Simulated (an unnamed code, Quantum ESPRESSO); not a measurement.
A Quantum ESPRESSO input for a self-consistent single point of BiPbO2F (Cm, 5 atoms in the cell) (DFT, PBEsol, plane waves, PseudoDojo standard norm-conserving (PBESOL) pseudopotentials):

```fortran
&control
   calculation = 'scf',
   outdir = './tmp/',
   pseudo_dir = './',
   tprnfor = .true.,
   tstress = .true.,
/
&system
   ibrav = 0,
   nat = 5,
   ntyp = 4,
   ecutwfc = 85,
   occupations = 'smearing',
   smearing = 'fd',
   degauss = 0.0036749,
/
&electrons
   conv_thr = 1.0d-10,
   mixing_beta = 0.7,
/
ATOMIC_SPECIES
Bi   208.9804  Bi.upf
Pb   207.2000  Pb.upf
O     15.9990  O.upf
F     18.9984  F.upf
ATOMIC_POSITIONS crystal
Bi    0.70179000    0.70179000    0.29196000
Pb    0.37806000    0.37806000    0.74499000
O     0.37059000    0.37059000    0.38147000
O     0.70794000    0.70794000    0.63236000
F     0.03334000    0.03334000    0.09852000
K_POINTS automatic
6 6 3  0 0 0
CELL_PARAMETERS angstrom
   3.39303000    -1.96418900     0.00000000
   3.39303000     1.96418900     0.00000000
  -0.10890900     0.00000000     6.38045900
```

Task: Translate this input to the unnamed code.

Result: One input that does it (others would too):

Unnamed-code input:
```yaml
crystal:
  lattice:
    - [3.393030, -1.964189, 0.000000]
    - [3.393030, 1.964189, 0.000000]
    - [-0.108909, 0.000000, 6.380459]
  atoms:
    - { symbol: Bi, position: [0.701790, 0.701790, 0.291960] }
    - { symbol: Pb, position: [0.378060, 0.378060, 0.744990] }
    - { symbol: O, position: [0.370590, 0.370590, 0.381470] }
    - { symbol: O, position: [0.707940, 0.707940, 0.632360] }
    - { symbol: F, position: [0.033340, 0.033340, 0.098520] }
basis:
  ecutwfc: 420.0 eV
kpoints:
  mp_grid:
    grid: [6, 6, 3]
hamiltonian:
  xc: pbesol
  pseudopotentials:
    paw: { folder: ./paw }
    kind: paw
scf:
  occupations:
    method: fermi_dirac
    width: 0.05 eV
output:
  forces: true
  eigenvalues: true
  stress: true
```

Basis, cutoffs, solver keys and any potentials are the target program's own. This input uses DFT, PBEsol, plane waves, PAW files made with PBE.

The starting cell comes from a database of computed structures (which also holds hypothetical and non-ambient phases and stackings), without a prior relaxation at this level. For this run, on top of that: lattice scaled by 0.98.
